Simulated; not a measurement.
# GaAsO4 (P3₁21, No. 152)

Calculation: LDA (plane waves, PAW).

Run with plane-wave cutoff 500 eV, 12×12×4 k mesh (along the axes of the cell as run), Fermi–Dirac smearing 0.05 eV, scalar-relativistic PAW data made under PBE.

Cell (relaxed at this level):

```cif
data_As3Ga3O12
_chemical_formula_sum 'Ga3 As3 O12'
_space_group_name_H-M_alt 'P3121'
_space_group_IT_number 152
_space_group_name_Hall 'P 31 2"'
_cell_length_a 4.89756
_cell_length_b 4.89756
_cell_length_c 11.29918
_cell_angle_alpha 90.000
_cell_angle_beta 90.000
_cell_angle_gamma 120.000
loop_
_atom_site_label
_atom_site_type_symbol
_atom_site_symmetry_multiplicity
_atom_site_Wyckoff_symbol
_atom_site_fract_x
_atom_site_fract_y
_atom_site_fract_z
_atom_site_occupancy
Ga1 Ga 3 a 0.55379 0.55379 0.00000 1
As1 As 3 b 0.55655 0.55655 0.50000 1
O1 O 6 c 0.06890 0.67477 0.28628 1
O2 O 6 c 0.30368 0.39106 0.13045 1
```

- band gap: 3.42 eV (on the SCF k mesh)

Note: the relaxation could not lower the start's symmetry, so the cell can be a saddle point above a distorted one.

Spin–orbit coupling is not included.

Static lattice: no zero-point or thermal effects.

It cost roughly 20 core-minutes of CPU time.
